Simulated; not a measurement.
We look at the energy of configuration A over configuration B. The value is E(A) − E(B).

Cell A: a sheet of composition Al18RhH7N18 laid out as a (111) plane of AlN (zinc blende, F-43m), 44 atoms, hexagonal cell of 9.34 Å (75.6 Å²), symmetry P1 within 0.02 Å, 6.2 Å thick under 15 Å of vacuum, in-plane vectors held at the crystal's; planes from bottom to top: H7 | Al9N9 × 2 | Rh, its two faces unlike (dipole correction applied); added, foreign or displaced atoms, above the top plane and below the bottom plane and within the planes: NH bound through N to 3 Al at 1.90–1.93 Å; NH bound through N to 3 Al at 1.92 Å; NH bound through N to 3 Al at 1.91 Å; N bound to 4 Al at 1.84–2.10 Å; NH bound through N to 3 Al at 1.91–1.94 Å; NH bound through N to 3 Al at 1.92–1.96 Å and others; a model cell; spin state with PBE: run without spin, k-point mesh 3×3×1.
```yaml
crystal:
  lattice:
    - [9.34049, 0.00000, 0.00000]
    - [-4.67025, 8.08911, 0.00000]
    - [0.00000, 0.00000, 21.63016]
  atoms:
    - { symbol: N, position: [0.00223, 0.00132, 0.41915] }
    - { symbol: Al, position: [0.11306, 0.22473, 0.45085] }
    - { symbol: N, position: [0.11353, 0.22728, 0.53757] }
    - { symbol: Al, position: [0.98075, 0.00061, 0.56824] }
    - { symbol: N, position: [0.00023, 0.33188, 0.41717] }
    - { symbol: Al, position: [0.11506, 0.55975, 0.44191] }
    - { symbol: N, position: [0.12463, 0.56664, 0.52691] }
    - { symbol: Al, position: [0.00615, 0.35027, 0.56911] }
    - { symbol: N, position: [0.99717, 0.66880, 0.41707] }
    - { symbol: Al, position: [0.10032, 0.88258, 0.45534] }
    - { symbol: N, position: [0.09844, 0.88269, 0.54582] }
    - { symbol: Al, position: [0.99681, 0.64858, 0.56938] }
    - { symbol: N, position: [0.32516, 0.99292, 0.44322] }
    - { symbol: Al, position: [0.43871, 0.22116, 0.44836] }
    - { symbol: N, position: [0.43991, 0.22792, 0.54088] }
    - { symbol: Al, position: [0.33215, 0.99766, 0.54035] }
    - { symbol: N, position: [0.32414, 0.32025, 0.40885] }
    - { symbol: Al, position: [0.44295, 0.55219, 0.42547] }
    - { symbol: N, position: [0.44516, 0.55219, 0.50818] }
    - { symbol: Al, position: [0.34573, 0.36236, 0.56480] }
    - { symbol: N, position: [0.33263, 0.67311, 0.40572] }
    - { symbol: Al, position: [0.44463, 0.88483, 0.44960] }
    - { symbol: N, position: [0.45710, 0.88892, 0.53915] }
    - { symbol: Al, position: [0.34842, 0.65572, 0.55988] }
    - { symbol: N, position: [0.66332, 0.99897, 0.41488] }
    - { symbol: Al, position: [0.77675, 0.21985, 0.44717] }
    - { symbol: N, position: [0.78386, 0.21811, 0.53518] }
    - { symbol: Al, position: [0.68553, 0.99423, 0.56772] }
    - { symbol: N, position: [0.66282, 0.33072, 0.43569] }
    - { symbol: Al, position: [0.77297, 0.55598, 0.44480] }
    - { symbol: N, position: [0.78138, 0.56607, 0.53331] }
    - { symbol: Al, position: [0.66974, 0.33614, 0.53819] }
    - { symbol: N, position: [0.67163, 0.66663, 0.40246] }
    - { symbol: Al, position: [0.77352, 0.88305, 0.43946] }
    - { symbol: N, position: [0.77452, 0.87799, 0.52414] }
    - { symbol: Al, position: [0.64406, 0.65670, 0.55924] }
    - { symbol: H, position: [0.02555, 0.00750, 0.37241] }
    - { symbol: H, position: [0.99968, 0.32300, 0.36972] }
    - { symbol: H, position: [0.00239, 0.68642, 0.37001] }
    - { symbol: H, position: [0.30469, 0.28152, 0.36358] }
    - { symbol: H, position: [0.32862, 0.70019, 0.35985] }
    - { symbol: H, position: [0.65223, 0.00284, 0.36769] }
    - { symbol: H, position: [0.69676, 0.67131, 0.35598] }
    - { symbol: Rh, position: [0.44934, 0.57067, 0.64445] }
```

Cell B: a slab of AlN (zinc blende, F-43m) cut along (111), 44 atoms, hexagonal cell of 9.34 Å (75.6 Å²), symmetry P1 within 0.02 Å, 6.3 Å thick under 15 Å of vacuum, in-plane vectors held at the crystal's; planes from bottom to top: H7 | Al9N9 × 2 | Rh, its two faces unlike (dipole correction applied); added, foreign or displaced atoms, above the top plane and below the bottom plane and within the planes: two times NH bound through N to 3 Al at 1.91–1.93 Å; NH bound through N to 3 Al at 1.91–1.95 Å; NH bound through N to 3 Al at 1.92–1.94 Å; N bound to 4 Al at 1.84–2.03 Å; NH bound through N to 3 Al at 1.90–1.95 Å; N bound to 4 Al at 1.94–1.98 Å and others; spin state with PBE: run without spin, k-point mesh 3×3×1.
```
CELL_PARAMETERS angstrom
      9.34049     0.00000     0.00000
     -4.67025     8.08911     0.00000
      0.00000     0.00000    21.54895
ATOMIC_POSITIONS crystal
  N  0.99655 0.99242 0.41683
  Al 0.10660 0.21627 0.44543
  N  0.10958 0.21926 0.53142
  Al 0.97695 0.00011 0.56748
  N  0.99303 0.32920 0.42020
  Al 0.10147 0.55243 0.45069
  N  0.10279 0.55559 0.53799
  Al 0.99684 0.32538 0.56631
  N  0.00400 0.66785 0.41160
  Al 0.09811 0.87768 0.45453
  N  0.09442 0.88577 0.54515
  Al 0.96670 0.65303 0.56713
  N  0.32654 0.99032 0.44834
  Al 0.44928 0.22187 0.44816
  N  0.44284 0.23348 0.54184
  Al 0.32879 0.00099 0.54253
  N  0.32730 0.32430 0.41503
  Al 0.44334 0.55063 0.43987
  N  0.44972 0.55983 0.52531
  Al 0.33134 0.35009 0.56526
  N  0.32601 0.66334 0.42040
  Al 0.44210 0.87961 0.45764
  N  0.44658 0.88018 0.54942
  Al 0.32606 0.64213 0.56932
  N  0.65682 0.99331 0.42049
  Al 0.76330 0.22286 0.44712
  N  0.77152 0.22446 0.53605
  Al 0.68410 0.00401 0.56743
  N  0.65298 0.31670 0.41079
  Al 0.76766 0.53883 0.42721
  N  0.78166 0.56127 0.51090
  Al 0.67537 0.36155 0.56224
  N  0.65916 0.66307 0.40265
  Al 0.76937 0.87811 0.44090
  N  0.76804 0.87911 0.52667
  Al 0.67412 0.65463 0.55715
  H  0.00941 0.98651 0.36968
  H  0.98866 0.33580 0.37261
  H  0.04404 0.69247 0.36633
  H  0.33485 0.31476 0.36775
  H  0.32247 0.68368 0.37364
  H  0.63614 0.99959 0.37393
  H  0.65038 0.67087 0.35535
  Rh 0.75858 0.55776 0.64682
```

All numbers come from an electronic-structure code, plane waves with PAW, the program's default PAW set, cutoff 420 eV, 500 eV for r2SCAN. The structures are at rest with PBE, within the held lattices; other levels are single points on them. HSE06 runs on coarser k-point meshes, mended by the PBE difference between the two meshes. Neutral cells; Fermi-Dirac smearing of at most 0.05 eV in the solids, energies taken to zero width. The lattices are those relaxed with PBE or held as stated, so at other levels the solids can be strained, which adds to the spread. Larger cells are relaxed from a start prepared with the learned potential CHGNet, on a coarser mesh till forces fall under 0.03 eV/Å, which some starts already meet. A dispersion term (D3(BJ), or D4 for r2SCAN) was computed beside these levels and is taken off wherever the name lacks it. The PAW files were made for PBE and serve at the other functionals too. Space groups of crystals are read within 0.01 Å. No zero-point or thermal terms. No structure search was made; lower ones may exist. The d electrons get no Hubbard U. No correction for cell size.

Problem. Give the value at the level PBE.

Solution. -0.16 eV for A less B, so A lies lower.

Problem. What do the other levels give, and how wide is the spread?

Solution. 
| Functional | value (eV) | less PBE |
|---|---|---|
| r2SCAN | -0.15 | 0.01 |
| HSE06 | -0.19 | -0.03 |

The levels shown span only 0.04 eV, too little to tell them apart.
